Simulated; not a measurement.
Starting geometry of a relaxation of a model of partly ordered Zr19O36 on rock-salt TiN (001), as a machine-learned potential (CHGNet) left it. It is a model cell: composition and starting density were chosen by hand.

```yaml
crystal:
  lattice:
    - [8.49380, 0.00000, 0.00000]
    - [0.00000, 8.49380, 0.00000]
    - [0.00000, 0.00000, 19.58601]
  atoms:
    - { symbol: N, position: [0.22566, 0.25981, 0.01200] }
    - { symbol: N, position: [0.98329, 0.00798, 0.01936] }
    - { symbol: N, position: [0.22753, 0.75811, 0.01121] }
    - { symbol: N, position: [0.97723, 0.50544, 0.02117] }
    - { symbol: N, position: [0.73263, 0.25638, 0.01849] }
    - { symbol: N, position: [0.48936, 0.01140, 0.01029] }
    - { symbol: N, position: [0.72931, 0.74842, 0.01183] }
    - { symbol: N, position: [0.48162, 0.50848, 0.01965] }
    - { symbol: N, position: [0.23256, 0.00828, 0.12296] }
    - { symbol: N, position: [0.98083, 0.25711, 0.12728] }
    - { symbol: N, position: [0.22993, 0.50830, 0.12514] }
    - { symbol: N, position: [0.98043, 0.75733, 0.12547] }
    - { symbol: N, position: [0.73112, 0.00553, 0.12404] }
    - { symbol: N, position: [0.47972, 0.25761, 0.12369] }
    - { symbol: N, position: [0.73003, 0.50664, 0.12781] }
    - { symbol: N, position: [0.48027, 0.75899, 0.12368] }
    - { symbol: N, position: [0.22956, 0.25892, 0.23280] }
    - { symbol: N, position: [0.97952, 0.00757, 0.23500] }
    - { symbol: N, position: [0.23003, 0.75891, 0.23323] }
    - { symbol: N, position: [0.97934, 0.50837, 0.23577] }
    - { symbol: N, position: [0.73054, 0.25841, 0.23498] }
    - { symbol: N, position: [0.48060, 0.00889, 0.23162] }
    - { symbol: N, position: [0.73174, 0.75774, 0.23315] }
    - { symbol: N, position: [0.48149, 0.50885, 0.23511] }
    - { symbol: N, position: [0.23003, 0.01058, 0.33758] }
    - { symbol: N, position: [0.98022, 0.25688, 0.34915] }
    - { symbol: N, position: [0.23178, 0.51089, 0.33905] }
    - { symbol: N, position: [0.98519, 0.76000, 0.35106] }
    - { symbol: N, position: [0.72597, 0.00965, 0.34399] }
    - { symbol: N, position: [0.47819, 0.26026, 0.33974] }
    - { symbol: N, position: [0.73030, 0.51039, 0.35072] }
    - { symbol: N, position: [0.48118, 0.76080, 0.33896] }
    - { symbol: Ti, position: [0.97577, 0.25752, 0.02560] }
    - { symbol: Ti, position: [0.22895, 0.00878, 0.01869] }
    - { symbol: Ti, position: [0.97860, 0.75633, 0.02115] }
    - { symbol: Ti, position: [0.22780, 0.50863, 0.02062] }
    - { symbol: Ti, position: [0.48474, 0.26418, 0.01988] }
    - { symbol: Ti, position: [0.74114, 0.00869, 0.01814] }
    - { symbol: Ti, position: [0.47902, 0.75486, 0.02134] }
    - { symbol: Ti, position: [0.73092, 0.49893, 0.02645] }
    - { symbol: Ti, position: [0.98103, 0.00606, 0.12688] }
    - { symbol: Ti, position: [0.23089, 0.25761, 0.12430] }
    - { symbol: Ti, position: [0.98076, 0.50828, 0.12849] }
    - { symbol: Ti, position: [0.22990, 0.75889, 0.12405] }
    - { symbol: Ti, position: [0.48271, 0.00851, 0.12252] }
    - { symbol: Ti, position: [0.72952, 0.25448, 0.12784] }
    - { symbol: Ti, position: [0.47916, 0.50824, 0.12692] }
    - { symbol: Ti, position: [0.73080, 0.75786, 0.12509] }
    - { symbol: Ti, position: [0.98057, 0.25772, 0.23573] }
    - { symbol: Ti, position: [0.23005, 0.00843, 0.23081] }
    - { symbol: Ti, position: [0.98122, 0.75840, 0.23490] }
    - { symbol: Ti, position: [0.23075, 0.50911, 0.23294] }
    - { symbol: Ti, position: [0.47976, 0.25882, 0.23200] }
    - { symbol: Ti, position: [0.72984, 0.00760, 0.23342] }
    - { symbol: Ti, position: [0.48048, 0.75870, 0.23164] }
    - { symbol: Ti, position: [0.72975, 0.50851, 0.23578] }
    - { symbol: Ti, position: [0.98531, 0.00830, 0.33751] }
    - { symbol: Ti, position: [0.23407, 0.26060, 0.33825] }
    - { symbol: Ti, position: [0.98503, 0.50946, 0.33918] }
    - { symbol: Ti, position: [0.23894, 0.76009, 0.33981] }
    - { symbol: Ti, position: [0.46950, 0.01114, 0.33558] }
    - { symbol: Ti, position: [0.72612, 0.26495, 0.33757] }
    - { symbol: Ti, position: [0.47459, 0.51012, 0.34196] }
    - { symbol: Ti, position: [0.72760, 0.75454, 0.33665] }
    - { symbol: Zr, position: [0.71616, 0.71089, 0.90108] }
    - { symbol: Zr, position: [0.43151, 0.28880, 0.49801] }
    - { symbol: Zr, position: [0.76162, 0.33660, 0.65489] }
    - { symbol: Zr, position: [0.00594, 0.76235, 0.46774] }
    - { symbol: Zr, position: [0.07584, 0.52117, 0.59607] }
    - { symbol: Zr, position: [0.72292, 0.52341, 0.47294] }
    - { symbol: Zr, position: [0.93775, 0.92864, 0.82221] }
    - { symbol: Zr, position: [0.06746, 0.27991, 0.75299] }
    - { symbol: Zr, position: [0.44161, 0.12044, 0.68317] }
    - { symbol: Zr, position: [0.17775, 0.85030, 0.69138] }
    - { symbol: Zr, position: [0.45996, 0.56665, 0.62685] }
    - { symbol: Zr, position: [0.22504, 0.74688, 0.89812] }
    - { symbol: Zr, position: [0.51023, 0.02614, 0.89460] }
    - { symbol: Zr, position: [0.69911, 0.84155, 0.69333] }
    - { symbol: Zr, position: [0.99462, 0.25574, 0.46515] }
    - { symbol: Zr, position: [0.55357, 0.34734, 0.80401] }
    - { symbol: Zr, position: [0.70875, 0.00535, 0.44953] }
    - { symbol: Zr, position: [0.21248, 0.26974, 0.90085] }
    - { symbol: Zr, position: [0.34870, 0.89981, 0.52737] }
    - { symbol: O, position: [0.72958, 0.25999, 0.45708] }
    - { symbol: O, position: [0.46401, 0.26789, 0.90318] }
    - { symbol: O, position: [0.02136, 0.15462, 0.83919] }
    - { symbol: O, position: [0.16114, 0.82007, 0.79669] }
    - { symbol: O, position: [0.43943, 0.87507, 0.69318] }
    - { symbol: O, position: [0.24121, 0.77929, 0.45021] }
    - { symbol: O, position: [0.94941, 0.31156, 0.57193] }
    - { symbol: O, position: [0.50659, 0.75101, 0.56409] }
    - { symbol: O, position: [0.27445, 0.34481, 0.79451] }
    - { symbol: O, position: [0.74910, 0.98393, 0.90215] }
    - { symbol: O, position: [0.49184, 0.49469, 0.44845] }
    - { symbol: O, position: [0.24141, 0.61701, 0.67180] }
    - { symbol: O, position: [0.98167, 0.44675, 0.68604] }
    - { symbol: O, position: [0.15020, 0.84233, 0.58293] }
    - { symbol: O, position: [0.21903, 0.51128, 0.91153] }
    - { symbol: O, position: [0.19072, 0.10719, 0.70045] }
    - { symbol: O, position: [0.72075, 0.81428, 0.79456] }
    - { symbol: O, position: [0.25870, 0.01000, 0.90791] }
    - { symbol: O, position: [0.47075, 0.04636, 0.45639] }
    - { symbol: O, position: [0.96816, 0.75978, 0.89878] }
    - { symbol: O, position: [0.74093, 0.76390, 0.45034] }
    - { symbol: O, position: [0.51008, 0.10562, 0.79064] }
    - { symbol: O, position: [0.67052, 0.50449, 0.85887] }
    - { symbol: O, position: [0.89757, 0.64485, 0.55307] }
    - { symbol: O, position: [0.93724, 0.88825, 0.70949] }
    - { symbol: O, position: [0.47494, 0.77430, 0.89995] }
    - { symbol: O, position: [0.50794, 0.35932, 0.69362] }
    - { symbol: O, position: [0.97741, 0.50289, 0.44781] }
    - { symbol: O, position: [0.67867, 0.08802, 0.65493] }
    - { symbol: O, position: [0.96325, 0.00847, 0.46433] }
    - { symbol: O, position: [0.38153, 0.11831, 0.58032] }
    - { symbol: O, position: [0.68250, 0.60861, 0.67238] }
    - { symbol: O, position: [0.61331, 0.41159, 0.56805] }
    - { symbol: O, position: [0.22639, 0.25701, 0.44987] }
    - { symbol: O, position: [0.78288, 0.29619, 0.75664] }
    - { symbol: O, position: [0.29590, 0.44214, 0.56395] }
```

Level of theory: PBE, scalar-relativistic without spin-orbit coupling (plane waves to 420 eV, PAW). Sampling: a 2×2×1 Γ-centred mesh; Fermi-Dirac width 0.1 eV; no spin polarisation. The cell may change along c alone.

Bonds are counted up to N-N 1.70 Å, N-Ti 2.44 Å, N-Zr 2.71 Å, N-O 1.64 Å, Ti-Ti 3.12 Å, Ti-Zr 3.27 Å, Ti-O 2.49 Å, Zr-Zr 3.41 Å, Zr-O 2.64 Å, O-O 1.58 Å. Two cations that share two anions don't count as bonded, nor two that share one unless they lie closer than Ti-Ti 3.04 Å, Ti-Zr 3.18 Å, Zr-Zr 3.32 Å.

Problem. What does the relaxation do?

Solution. The energy falls by 10 meV/atom in 16 steps, and the largest force component goes from 0.88 to 0.023 eV/Å. The calculation finished and met its thresholds. The volume changes by -0.1 %, to 1411.1 Å³ (the energy change holds a step of up to some meV/atom where a fresh plane-wave basis is taken at the new cell). Stress components of up to 0.9 GPa stay. Mean coordination at one set of cut-offs (metal atoms count anions alone where O, N, F or Cl are present; crystal and film together): N 5.75 to 5.75, Ti 5.91 to 5.94, Zr 5.84 to 5.74, O 3.22 to 3.19.

Problem. Which 12 atoms move most, and how (Å, apart from the cell's own change and a common shift)?

Solution. 
```json
[
 {"atom": "O107", "dx": "0.65", "dy": "0.23", "dz": "0.12"},
 {"atom": "O97", "dx": "0.17", "dy": "0.59", "dz": "0.22"},
 {"atom": "Zr80", "dx": "0.38", "dy": "-0.07", "dz": "0.01"},
 {"atom": "O108", "dx": "0.05", "dy": "0.29", "dz": "0.19"},
 {"atom": "O114", "dx": "0.33", "dy": "0.04", "dz": "-0.05"},
 {"atom": "Zr70", "dx": "-0.16", "dy": "-0.06", "dz": "-0.28"},
 {"atom": "O115", "dx": "0.00", "dy": "0.28", "dz": "-0.02"},
 {"atom": "O106", "dx": "0.19", "dy": "-0.08", "dz": "0.19"},
 {"atom": "Zr69", "dx": "0.15", "dy": "-0.20", "dz": "-0.01"},
 {"atom": "Zr78", "dx": "0.03", "dy": "0.15", "dz": "0.20"},
 {"atom": "Zr67", "dx": "0.06", "dy": "-0.13", "dz": "-0.17"},
 {"atom": "O119", "dx": "0.15", "dy": "-0.12", "dz": "0.07"}
]
```
